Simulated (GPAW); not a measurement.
A self-consistent single point of Li3N (P6/mmm, 4 atoms in the cell) with GPAW.

Level of theory: PBE, GPAW PAW datasets PBE (gpaw-data 1.0.1) (plane waves; GPAW).

The change in words: lattice scaled by 0.98. Reference geometry:
```
CELL_PARAMETERS angstrom
      3.57255     0.00000     0.00000
     -1.78628     3.09392     0.00000
      0.00000     0.00000     3.81494
ATOMIC_POSITIONS crystal
  Li 0.00000 0.00000 0.50000
  Li 0.33333 0.66667 0.00000
  Li 0.66667 0.33333 0.00000
  N  0.00000 0.00000 0.00000
```

Reference input (self-consistent single point, DFT PBE, plane waves, GPAW PAW datasets PBE (gpaw-data 1.0.1)): mode = pw; ecut = 900 eV; xc = PBE; kpts = 6 6 5; mesh shift (steps) = 0 0 0; occupations.name = fixed-uniform; nbands = -8; convergence.density = 1e-05 e/electron; convergence.energy = 1e-05 eV/electron; convergence.bands = -6; symmetry.symmorphic = false; symmetry.tolerance = 0.0005. This run's input differs from it in these lines:

```diff
@@ -5,8 +5,8 @@
 atoms = Atoms(['Li', 'Li', 'Li', 'N'],
-              cell=[[3.572550, 0.000000, 0.000000],
-                    [-1.786275, 3.093919, 0.000000],
-                    [0.000000, 0.000000, 3.814937]],
-              positions=[[0.000000, 0.000000, 1.907469],
-                         [-0.000002, 2.062614, 0.000000],
-                         [1.786277, 1.031305, 0.000000],
+              cell=[[3.501099, 0.000000, 0.000000],
+                    [-1.750550, 3.032041, 0.000000],
+                    [0.000000, 0.000000, 3.738638]],
+              positions=[[0.000000, 0.000000, 1.869319],
+                         [-0.000002, 2.021362, 0.000000],
+                         [1.750551, 1.010679, 0.000000],
                          [0.000000, 0.000000, 0.000000]],
```

The program printed (abridged):

```
     iter     time        total  log10-change:
                         energy   eigst   dens
iter:   1 --:--:--   -17.824466   +0.20
iter:   2 --:--:--   -17.143892   -1.48  -0.52
iter:   3 --:--:--   -15.639316   -1.08  -0.57
iter:   4 --:--:--   -15.511135   -2.53  -0.86
iter:   5 --:--:--   -15.399389   -1.72  -0.97
   [... 2 lines left out ...]
iter:   8 --:--:--   -15.396924   -4.35  -2.51
iter:   9 --:--:--   -15.396812   -5.58  -2.68
iter:  10 --:--:--   -15.396932   -4.90  -2.53
iter:  11 --:--:--   -15.396932   -6.75  -3.86
iter:  12 --:--:--   -15.396932c  -8.13c -3.97
iter:  13 --:--:--   -15.396932c  -8.12c -3.99
iter:  14 --:--:--   -15.396932c  -8.70c -4.30
iter:  15 --:--:--   -15.396932c  -9.71c -4.36
iter:  16 --:--:--   -15.396932c  -8.41c -4.39
iter:  17 --:--:--   -15.396932c  -9.73c -5.09c
Converged after 17 iterations.

Dipole moment: (-0.000000, -0.000000, -0.000000) |e|*Ang

Energy contributions relative to reference atoms: (reference = -2090.084965)

Kinetic:        +23.418519
Potential:      -18.631751
External:        +0.000000
XC:             -20.267339
Entropy (-ST):   +0.000000
Local:           +0.083638
SIC:             +0.000000
--------------------------
Free energy:    -15.396932
Extrapolated:   -15.396932

Showing only first 2 kpts
 Kpt  Band  Eigenvalues  Occupancy
  0     2      1.58197    2.00000
  0     3      1.58198    2.00000
  0     4      3.13060    0.00000
  0     5      9.58489    0.00000

  1     2      1.65904    2.00000
  1     3      1.65905    2.00000
  1     4      4.16823    0.00000
  1     5      9.83710    0.00000

Fermi level: 2.46031

Gap: 1.341 eV
Transition (v -> c):
   [... lines left out ...]
Direct gap: 1.549 eV
   [... lines left out ...]
Energy (eV): -15.396932

Forces in eV/Ang:
  0 Li    0.00000   -0.00000    0.00000
  1 Li    0.00000   -0.00000    0.00000
  2 Li   -0.00000   -0.00000    0.00000
  3 N     0.00000    0.00000    0.00000

Stress tensor:
    -0.059855    -0.000000     0.000000
    -0.000000    -0.059855     0.000000
     0.000000     0.000000    -0.055007
Stress (GPa, Voigt): [-9.5898 -9.5898 -8.8131  0.      0.     -0.    ]
```

The run converged in 17 iterations. GPAW prints stress with tension positive. Against the reference run the free energy goes up by 26.8 meV/atom and the gap on the mesh goes from 1.176 to 1.341 eV.

At such cutoffs GPAW's stress carries a finite-basis (Pulay) error, which enters relaxed cells too; its log prints stress with tension positive.

The starting cell comes from a database of computed structures (which also holds hypothetical and non-ambient phases and stackings), without a prior relaxation at this level. Its lattice was rescaled by a random factor within 2.5 % of one. For this run, on top of that: lattice scaled by 0.98.
